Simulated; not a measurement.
Consider a 24-atom cell of (Ce,Sn)O2 started in the polar orthorhombic (Pca2_1) structure, site fractions Ce 0.500, Sn 0.500, short-range order 0.00 among the nearest mixed sites of the first mixed sublattice (0 is random, a negative value favours unlike neighbours), space group P-1 at the end. Its start:

```xyz
24
Lattice="5.7309 -0.0011 -0.0351 0.0010 10.4378 -0.0743 -0.0338 -0.0347 5.4631" Properties=species:S:1:pos:R:3 pbc="T T T"
Sn     3.3433     3.8907     1.5462
Ce     3.0143     9.0686     1.4979
Sn     5.2132     3.8980     4.2952
Ce     5.5535     9.1547     4.2716
Ce     2.5209     1.3187     4.1548
Sn     2.5001     6.3913     4.4721
Sn     0.3307     1.3962     1.4069
Ce     0.3104     6.4668     1.7230
O      4.9245     4.9419     0.6137
O      4.6214    10.5441     0.4649
O      3.7458     5.0944     3.3186
O      3.7865    10.2309     3.2415
O      0.9501     0.1011     2.9327
O      0.8610     5.2691     3.6270
O      1.6433     0.0672     0.2848
O      2.1514     5.3337     0.7434
O      1.9633     2.5235     2.2562
O      1.8830     7.6892     2.9488
O      0.7075     2.4904    -0.3267
O      1.2219     7.7561     0.1337
O      3.6602     2.8859    -0.2387
O      3.9742     7.7191    -0.1637
O      4.8121     2.6949     2.5217
O      4.7835     7.9981     2.5236
```

Method: PBE (plane waves to 420 eV, PAW). Scalar-relativistic, without spin–orbit coupling; the runs are not spin-polarised; cerium has no Hubbard term. Its k-point mesh 4×2×4, Fermi–Dirac width 0.01 eV.

Question: Predict the alloy's volume, bond lengths and gap.

Answer: 
```
Quantity                                                                                                                                                                                                                            Result
--------------------------------------------------------  --------------------------------------------------------------------------------------------------------------------------------------------------------------------------------
volume per atom                                                                                                                                                                                                                   13.57 Å³
Ce–O bonds (within 1.22 times the sum of covalent radii)                                                                                                                                      2.447 Å on average, from 2.152 to 3.106 (32)
O–Sn bonds (within 1.22 times the sum of covalent radii)                                                                                                                                      2.114 Å on average, from 2.025 to 2.197 (24)
check of the structure type                               not passed: over a tenth of the atoms count other neighbours than the ideal type within 1.2 times their shortest bond (scaled by covalent radii), so no mixing enthalpy is given
PBE gap over the mesh and listed points off it                                                                                                                                                                                     1.76 eV
```
